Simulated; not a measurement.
An input (PBE (PAW, no spin-orbit coupling)):

Input:
```yaml
crystal:
  lattice:
    - [6.2713338994, 0, 0]
    - [0, 6.3842179096, 0]
    - [0, 0, 6.2713338994]
  atoms:
    - { symbol: Cs, position: [0, 0, 0] }
    - { symbol: Sn, position: [0.5, 0.5, 0.5] }
    - { symbol: I, position: [0, 0.5, 0.5] }
    - { symbol: I, position: [0.5, 0.5, 0] }
    - { symbol: I, position: [0.5, 0, 0.5] }
basis: { ecutwfc: 420, ecutrho_ratio: 4, xc_grid: 2, fft_grid_basis: typed }
kpoints: { mp_grid: { grid: [6, 6, 6] } }
hamiltonian:
  xc: pbe
  dispersion: none
  pseudopotentials: { kind: paw }
scf: { occupations: { method: fermi_dirac, width: 0.05 }, convergence: { dr2_threshold: 0.0000000005 } }
relax: { f_tol: 0.005, max_steps: 50 }
output: { forces: true, stress: true }
checkpoint: { write: state.ck, write_every: 1000 }
```

Problem. Which symmetry and how many k-points will the program report, and about how many plane waves at Γ?

Solution. Space group P4/mmm (ITA 123) with 16 operations, k-points 40 of 216, and 4929 plane waves at Γ.

The cells carry an imposed strain or load. No phonon test of stability was made. The cell was made from CsSnI$_{3}$ in the cubic perovskite structure (space group Pm-3m, No. 221) by this change: uniaxial strain ε_yy = +1.80 %. Many cubic perovskites are stable only at high temperature; tilts and polar distortions were not tested.
